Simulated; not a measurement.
The starting structures come from a database of crystals and need not be the phases stable at ambient conditions.

By PBEsol, the system below comes out a metal.

Number of open channels of spin up (imposed ferromagnetic order) at the Fermi level over the two-dimensional zone of NiPt (P4/mmm, not sure to be the ambient phase, 2 atoms a cell, 13.1 Å³ an atom, -6 GPa at this level), current along the normal of (110), in fractions of the in-plane reciprocal vectors; no spin-orbit coupling.

Method: PBEsol (plane waves, PAW).

```
|93330033333333333333300333|
|93300003333333333333000033|
|93000000333333333330000003|
|90000000033333333300000000|
|60000000003333333000000000|
|33000000000333330000000003|
|33300000000033300000000033|
|66663333333000003333333666|
|66666333333330333333336666|
|66666633333333333333366666|
|66666663333333333333666666|
|66666663333333333333666666|
|66666663333333333333666666|
|66666633333333333333366666|
|66666333333330333333336666|
|66663333333000003333333666|
|33300000000033300000000033|
|33000000000333330000000003|
|60000000003333333000000000|
|90000000033333333300000000|
|93000000333333333330000003|
|93300003333333333333000033|
|93330033333333333333300333|
|93339333333333333333339333|
```
Scale: ten equal steps from 1 (start of '0') to 4 (end of '9'), in the order '0123456789'; x runs from -0.500 to 0.462, y from -0.500 (bottom) to 0.458 (top).

Task: The cell's area is 13.71 Å². Estimate the mean number of channels and the conductance per area of one spin.

Result: Mean 1.87 channels, 0 % of the zone closed; G/A = 3.874 × 10⁻⁵ S × 1.87 / 13.71 Å² = 0.53 × 10¹⁵ S/m².
